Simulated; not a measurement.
## A computed series for KI: response to strain

Start from KI in the rock salt structure (space group Fm-3m, No. 225).

```yaml
crystal:
  lattice:
    - [0.00000, 3.59121, 3.59121]
    - [3.59121, 0.00000, 3.59121]
    - [3.59121, 3.59121, 0.00000]
  atoms:
    - { symbol: K, position: [0.00000, 0.00000, 0.00000] }
    - { symbol: I, position: [0.50000, 0.50000, 0.50000] }
```

Cartesian axes are those of the cell as printed.

Strains are applied to the cell and any free atomic positions relax.

All numbers come from PBE, no spin-orbit coupling.

Candidates:
(a) uniaxial strain ε_zz = +3.00 %
(b) uniaxial strain ε_zz = −3.00 %
(c) uniaxial strain ε_zz = −0.50 %

Before the change:

The band gap is 3.86 eV.

Problem. Order them by band gap, highest first.

Solution. (b) uniaxial strain ε_zz = −3.00 % (3.92 eV), (c) uniaxial strain ε_zz = −0.50 % (3.87 eV), (a) uniaxial strain ε_zz = +3.00 % (3.79 eV)

Spin-orbit coupling, missing from the scalar runs, can matter with I. Stability against distortions was not tested.
